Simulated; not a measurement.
Input:

End structure of a constructed model of the (111) surface of silicon, (√3x√3)R30° In adatom at T4 (bottom of the slab: 3 H on 3 bottom sites):

```xyz
28
Lattice="5.8018 3.3497 0.0000 -5.8018 3.3497 0.0000 0.0000 0.0000 30.0000" Properties=species:S:1:pos:R:3 pbc="T T T"
Si     0.0000     0.0000     9.6878
Si    -1.9339     3.3497     9.6878
Si     1.9339     3.3497     9.6878
Si    -3.8679     2.2331    10.4774
Si     0.0000     2.2331    10.4774
Si     3.8679     2.2331    10.4774
Si    -3.8754     2.2375    12.8395
Si     0.0000     2.2244    12.8395
Si     3.8754     2.2375    12.8395
Si    -1.9487     1.1251    13.6277
Si     1.9487     1.1251    13.6277
Si     0.0000     4.4492    13.6277
Si    -1.9744     1.1399    15.9991
Si     1.9744     1.1399    15.9991
Si     0.0000     4.4195    15.9991
Si     0.0000     0.0000    16.5853
Si    -1.9339     3.3497    16.8662
Si     1.9339     3.3497    16.8662
Si     0.0000     0.0000    18.9001
Si    -1.9339     3.3497    19.2797
Si     1.9339     3.3497    19.2797
Si    -3.9537     2.2827    19.9429
Si     0.0000     2.1340    19.9429
Si     3.9537     2.2827    19.9429
H      0.0000     0.0000     8.1829
H     -1.9339     3.3497     8.1834
H      1.9339     3.3497     8.1834
In     0.0000     0.0000    21.7343
```

Set-up: 28 atoms, 13.6 Å thick at the start with caps and adatoms (thin: gaps and levels are the slab's own); mesh 3x3x1; 0.025 eV smearing; dipole correction on; single point; on the structure that PBE left under its start's symmetry; no spin, no spin-orbit, no U. In PBE it is, or lies within 0.01 eV a 1x1 cell of, the lowest of the 2 structures of its composition computed so far; subsurface sites and larger cells were not tried.

Question: What highest filled level below the top vacuum level does the program with HSE06, at the PBE geometry give?

Answer: 4.50 eV

Question: What gap of the slab on its k-mesh does HSE06, at the PBE geometry give?

Answer: 0.90 eV
